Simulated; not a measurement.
Surface energy of the (110) surface of beta tin in its 1x1 cell, outermost plane spacing 2.10 Å in the ideal cut, worked from total energies, which count from the potentials' own zero.

The numbers are results of LDA, at the PBE geometry (plane waves to 420 eV, PAW), not measurements.

Slab: 6 atoms, 10.5 Å thick at the start (thin: gaps and levels are the slab's own); k 12x9x1, smearing 0.1 eV, dipole-corrected; single point; on the structure that PBE left under its start's symmetry; no spin, no spin-orbit, no U.

| quantity | value |
|---|---|
| slab, Sn6 | -35275.7577 eV |
| bulk cell, Sn2, on the slab's in-plane mesh | -11759.0077 eV |
| area of one face | 13.539 Å² |

What surface energy follows, as the mean over the slab's two faces?

the slab holds N = 3 bulk cells, so E(slab) − N·E(bulk) = 1.265 eV. Divided by 2A = 27.08 Å² this is 46.7 meV/Å², and with 1 eV/Å² = 16.02 J/m², γ = 0.75 J/m².
